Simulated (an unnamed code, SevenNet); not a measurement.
Corundum Ti₂O₃: properties by level of theory

```csv
level (code),lattice constant a (Å),lattice parameter c (Å)
SevenNet-0,5.095,14.090
PBE (unnamed code),___,14.015
PBEsol (unnamed code),___,___
```

Problem. Some entries are withheld; supply them.

Solution. 
- PBE (unnamed code), lattice constant a (Å): 5.099
- PBEsol (unnamed code), lattice constant a (Å): 5.039
- PBEsol (unnamed code), lattice parameter c (Å): 13.882

Caveats: the PBE and PBEsol runs both started with moments on Ti and ended non-magnetic and metallic, whereas real Ti₂O₃ is a small-gap semiconductor at low temperature. The unnamed code's density-functional and Hartree–Fock values are scalar-relativistic unless marked +SOC, with PAW data made under PBE.

Static lattice: no zero-point or thermal effects.
